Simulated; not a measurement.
## Response to strain in NaI

Take NaI in the rock salt structure (space group Fm-3m, No. 225; a = 6.4021 Å) as the base. Axes: x, y, z lie along the cube axes.

Strains are applied to the cell and any free atomic positions relax.

Computed with an electronic-structure code, PBEsol, PAW, cutoff 420 eV, spin-orbit coupling left out.

Notes on the quantities. energy relative to the base: free energy F.

```csv
uniaxial strain ε_zz (%),energy relative to the base (meV/atom)
-3,3.9
-2.5,?
-2,1.6
-1.5,0.9
-1,0.4
-0.5,0.1
0,0.0
```

### Question
Fit ΔE = Aε² + Bε³ (ε in %) to the rows shown and predict the withheld row.

### Answer
Least squares on the printed values gives A = 0.353 and B = -0.027 meV/atom (largest residual 0.0 meV/atom); this predicts 2.6 meV/atom, and the run gives 2.6 meV/atom, in agreement.

Stability against distortions was not tested.
